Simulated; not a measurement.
Start from CuAu (space group P4/mmm, No. 123; relaxed with 0.1 eV smearing).

```xyz
2
Lattice="2.8129 0.0000 0.0000 0.0000 2.8129 0.0000 0.0000 0.0000 3.5930" Properties=species:S:1:pos:R:3 pbc="T T T"
Cu     0.0000     0.0000     0.0000
Au     1.4064     1.4064     1.7965
```

Cartesian axes are those of the cell as printed.

Computed with PBEsol, scalar-relativistic without spin-orbit coupling.

Base values:

```
Quantity                            Value
-----------------------------  ----------
Shortest interatomic distance  5.065 bohr
```

One thing is altered: the cell is compressed by 2.50 % along z with no lateral relaxation, atoms relaxed at fixed cell.

Task: Estimate the effect on the energy relative to the base.

Result: The energy goes up by 5.3 meV/atom.

Task: How does this affect the shortest interatomic distance?

Result: The shortest interatomic distance decreases by 0.0565 bohr, from 5.065 bohr to 5.008 bohr.

Task: What happens to the stress?

Result: The stress (xx, yy, zz, yz, xz, xy; compression positive) is (4.4, 4.4, 4.9, 0.0, 0.0, 0.0) GPa.

The cells carry an imposed strain or load. Whether these cells are dynamically stable was not tested. The final runs are not spin-polarised.
